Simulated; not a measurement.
## What biaxial strain −4.91 %, plane normal [001], relaxed out of plane does to InAs

The reference is InAs in the zinc blende structure (space group F-43m, No. 216; a = 6.1867 Å). Axes: x, y, z lie along the cube axes.

Now apply this change: biaxial strain −4.91 %, plane normal [001], relaxed out of plane (Cartesian); in-plane vectors clamped, the third vector and the atoms free.

Level of theory: PBE, PAW, cutoff 420 eV, no spin-orbit coupling. k-mesh 9×9×9 (Γ-centred); smearing 0.05 eV (Fermi–Dirac).

```json
[
 {"quantity": "volume per atom", "base": "29.60 Å³", "changed": "28.12 Å³", "shift": "-1.48 Å³"},
 {"quantity": "space group", "base": "F-43m (No. 216)", "changed": "I-4m2 (No. 119)", "shift": "–"},
 {"quantity": "shortest interatomic distance", "base": "2.679 Å", "changed": "2.639 Å", "shift": "-0.040 Å"},
 {"quantity": "energy relative to the base (free energy F)", "base": "0 meV/atom", "changed": "+34 meV/atom", "shift": "+34 meV/atom"},
 {"quantity": "pressure (mean of the normal stresses, compression positive)", "base": "0.0 GPa", "changed": "2.6 GPa", "shift": "+2.6 GPa"},
 {"quantity": "band gap", "base": "zero", "changed": "zero", "shift": "–"},
 {"quantity": "out-of-plane strain (rough)", "base": "–", "changed": "+5.05 %", "shift": "–"}
]
```

Final structure (turned so that z lies along the plane normal):

```yaml
crystal:
  lattice:
    - [4.15985, 0.00000, 0.00000]
    - [0.00000, 4.15985, 0.00000]
    - [2.07993, -2.07993, 3.24967]
  atoms:
    - { symbol: As, position: [0.75000, 0.75000, 0.50000] }
    - { symbol: In, position: [0.00000, 0.00000, 0.00000] }
```

Without a gap, meshes like the base's 9×9×9 leave anisotropic stresses uncertain by several tenths of a GPa, and small strain energies with them. Stability against distortions was not tested. The final runs are not spin-polarised. The zero or small gap of InAs can change with the level of theory.
